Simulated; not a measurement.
We look at the energy of the reaction as written. Reaction: 4 cell B → cell A + 1/2 O2 (gas). Negative: the products are lower in energy.

Cell A: a stack of composition Mg12Fe40O11 on the in-plane vectors of Fe (bcc, Im-3m) (100), but not a cut of that crystal, 63 atoms, square cell of 5.66 Å (32.1 Å²), symmetry P4/mmm within 0.02 Å, 20.4 Å thick under 16 Å of vacuum, so it may be strained; planes from bottom to top: Fe4 × 5 | Mg4O4 | Mg4O3 | Mg4O4 | Fe4 × 5; a model cell; spin state with PBE: parallel moments, net moment 102.4 μB a cell, k-point mesh 6×6×1.
```yaml
crystal:
  lattice:
    - [5.66368, 0.00000, 0.00000]
    - [0.00000, 5.66368, 0.00000]
    - [0.00000, 0.00000, 35.95116]
  atoms:
    - { symbol: Fe, position: [0.99886, 0.99886, 0.21559] }
    - { symbol: Fe, position: [0.25000, 0.25000, 0.25401] }
    - { symbol: Fe, position: [0.00257, 0.00257, 0.29497] }
    - { symbol: Fe, position: [0.25000, 0.25000, 0.33719] }
    - { symbol: Fe, position: [0.98732, 0.98732, 0.37399] }
    - { symbol: O, position: [0.00168, 0.00168, 0.43868] }
    - { symbol: Mg, position: [0.25000, 0.25000, 0.42890] }
    - { symbol: Mg, position: [0.99958, 0.99958, 0.50000] }
    - { symbol: O, position: [0.00168, 0.00168, 0.56132] }
    - { symbol: Mg, position: [0.25000, 0.25000, 0.57110] }
    - { symbol: Fe, position: [0.98732, 0.98732, 0.62601] }
    - { symbol: Fe, position: [0.25000, 0.25000, 0.66281] }
    - { symbol: Fe, position: [0.00257, 0.00257, 0.70503] }
    - { symbol: Fe, position: [0.25000, 0.25000, 0.74599] }
    - { symbol: Fe, position: [0.99886, 0.99886, 0.78441] }
    - { symbol: Fe, position: [0.99886, 0.50114, 0.21559] }
    - { symbol: Fe, position: [0.25000, 0.75000, 0.25422] }
    - { symbol: Fe, position: [0.00257, 0.49743, 0.29497] }
    - { symbol: Fe, position: [0.25000, 0.75000, 0.33516] }
    - { symbol: Fe, position: [0.98732, 0.51268, 0.37399] }
    - { symbol: O, position: [0.00168, 0.49832, 0.43868] }
    - { symbol: Mg, position: [0.25000, 0.75000, 0.43626] }
    - { symbol: O, position: [0.25000, 0.75000, 0.50000] }
    - { symbol: Mg, position: [0.99958, 0.50042, 0.50000] }
    - { symbol: O, position: [0.00168, 0.49832, 0.56132] }
    - { symbol: Mg, position: [0.25000, 0.75000, 0.56374] }
    - { symbol: Fe, position: [0.98732, 0.51268, 0.62601] }
    - { symbol: Fe, position: [0.25000, 0.75000, 0.66484] }
    - { symbol: Fe, position: [0.00257, 0.49743, 0.70503] }
    - { symbol: Fe, position: [0.25000, 0.75000, 0.74578] }
    - { symbol: Fe, position: [0.99886, 0.50114, 0.78441] }
    - { symbol: Fe, position: [0.50114, 0.99886, 0.21559] }
    - { symbol: Fe, position: [0.75000, 0.25000, 0.25422] }
    - { symbol: Fe, position: [0.49743, 0.00257, 0.29497] }
    - { symbol: Fe, position: [0.75000, 0.25000, 0.33516] }
    - { symbol: Fe, position: [0.51268, 0.98732, 0.37399] }
    - { symbol: O, position: [0.49832, 0.00168, 0.43868] }
    - { symbol: Mg, position: [0.75000, 0.25000, 0.43626] }
    - { symbol: O, position: [0.75000, 0.25000, 0.50000] }
    - { symbol: Mg, position: [0.50042, 0.99958, 0.50000] }
    - { symbol: O, position: [0.49832, 0.00168, 0.56132] }
    - { symbol: Mg, position: [0.75000, 0.25000, 0.56374] }
    - { symbol: Fe, position: [0.51268, 0.98732, 0.62601] }
    - { symbol: Fe, position: [0.75000, 0.25000, 0.66484] }
    - { symbol: Fe, position: [0.49743, 0.00257, 0.70503] }
    - { symbol: Fe, position: [0.75000, 0.25000, 0.74578] }
    - { symbol: Fe, position: [0.50114, 0.99886, 0.78441] }
    - { symbol: Fe, position: [0.50114, 0.50114, 0.21559] }
    - { symbol: Fe, position: [0.75000, 0.75000, 0.25433] }
    - { symbol: Fe, position: [0.49743, 0.49743, 0.29497] }
    - { symbol: Fe, position: [0.75000, 0.75000, 0.33305] }
    - { symbol: Fe, position: [0.51268, 0.51268, 0.37399] }
    - { symbol: O, position: [0.49832, 0.49832, 0.43868] }
    - { symbol: Mg, position: [0.75000, 0.75000, 0.43695] }
    - { symbol: O, position: [0.75000, 0.75000, 0.50000] }
    - { symbol: Mg, position: [0.50042, 0.50042, 0.50000] }
    - { symbol: O, position: [0.49832, 0.49832, 0.56132] }
    - { symbol: Mg, position: [0.75000, 0.75000, 0.56305] }
    - { symbol: Fe, position: [0.51268, 0.51268, 0.62601] }
    - { symbol: Fe, position: [0.75000, 0.75000, 0.66695] }
    - { symbol: Fe, position: [0.49743, 0.49743, 0.70503] }
    - { symbol: Fe, position: [0.75000, 0.75000, 0.74567] }
    - { symbol: Fe, position: [0.50114, 0.50114, 0.78441] }
```

Cell B: a stack of composition Mg3Fe10O3 built on Fe (bcc, Im-3m) (100), with 10 atoms on that crystal's sites, 16 atoms, square cell of 2.83 Å (8.0 Å²), symmetry P4/mmm within 0.02 Å, 20.3 Å thick under 16 Å of vacuum, in-plane vectors held at the crystal's, which may strain the added film; planes from bottom to top: Fe × 5 | MgO × 3 | Fe × 5; spin state with PBE: parallel moments, net moment 25.8 μB a cell, k-point mesh 16×16×1.
```
CELL_PARAMETERS angstrom
      2.83184     0.00000     0.00000
      0.00000     2.83184     0.00000
      0.00000     0.00000    35.95116
ATOMIC_POSITIONS crystal
  Fe 0.00000 0.00000 0.21778
  Fe 0.50000 0.50000 0.25630
  Fe 0.00000 0.00000 0.29701
  Fe 0.50000 0.50000 0.33712
  Fe 0.00000 0.00000 0.37595
  O  0.00000 0.00000 0.43843
  Mg 0.50000 0.50000 0.43687
  O  0.50000 0.50000 0.50000
  Mg 0.00000 0.00000 0.50000
  O  0.00000 0.00000 0.56157
  Mg 0.50000 0.50000 0.56313
  Fe 0.00000 0.00000 0.62405
  Fe 0.50000 0.50000 0.66288
  Fe 0.00000 0.00000 0.70299
  Fe 0.50000 0.50000 0.74370
  Fe 0.00000 0.00000 0.78222
```

Reference: an isolated O2 molecule (triplet) in a box of 11 × 11 × 13 Å.

All numbers come from an electronic-structure code, plane waves with PAW, the program's default PAW set, cutoff 420 eV. The structures are at rest with PBE, within the held lattices. Neutral cells; Fermi-Dirac smearing of at most 0.10 eV in the solids, energies taken to zero width. Larger cells are relaxed on a coarser mesh till forces fall under 0.03 eV/Å, which some starts already meet. A dispersion term (D3(BJ), or D4 for r2SCAN) was computed beside these levels and is taken off wherever the name lacks it. Space groups of crystals are read within 0.01 Å. No zero-point or thermal terms. The structures are the rest points that the relaxations reached, not proven lowest. No Hubbard U is applied. Spin states are those reached from the starting moments, not proven ground states. Values are for these cell sizes. The cells' k-point meshes differ in density, so the last digit is unsettled. Cell A has symmetry P4/mmm within 0.02 Å and got no random move, so less symmetric positions, which may lie lower, weren't tried. Cell B has symmetry P4/mmm within 0.02 Å and got no random move, so less symmetric positions, which may lie lower, weren't tried.

Q: What is the computed value (PBE)?

A: 6.30 eV, for 4 cell B → cell A + 1/2 O2 (gas).
